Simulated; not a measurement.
Seebeck coefficient (μV/K, mean over directions) of p-type LiF (Fm-3m) against carrier density, PBE, rigid bands run with an electronic-structure code. Computed gap 9.22 eV; densities at which minority carriers matter at this gap, or further valleys turn the trend, are left out. Conductivity mass 3.6 mₑ (harmonic mean over directions), N_v = 2.4e21 cm⁻³ at 300 K.

```json
[
 {"hole density": "1e16 cm⁻³", "300 K": "1249", "500 K": "1307"},
 {"hole density": "1e17 cm⁻³", "300 K": "1051", "500 K": "1109"},
 {"hole density": "1e18 cm⁻³", "300 K": "852", "500 K": "?"},
 {"hole density": "3e18 cm⁻³", "300 K": "758", "500 K": "816"},
 {"hole density": "1e19 cm⁻³", "300 K": "654", "500 K": "712"},
 {"hole density": "3e19 cm⁻³", "300 K": "?", "500 K": "618"},
 {"hole density": "1e20 cm⁻³", "300 K": "456", "500 K": "514"},
 {"hole density": "3e20 cm⁻³", "300 K": "362", "500 K": "?"},
 {"hole density": "1e21 cm⁻³", "300 K": "260", "500 K": "317"}
]
```

Q: Fill in the missing entries.

A: 
- 1e18 cm⁻³, 500 K: 911
- 3e19 cm⁻³, 300 K: 559
- 3e20 cm⁻³, 500 K: 420

Rigid bands with a gap fixed in temperature, one relaxation time for all states, no polarons or phonon drag, and whether or not such doping can be reached. Spin-orbit coupling is left out. Geometry: cell and atoms relaxed with PBEsol.
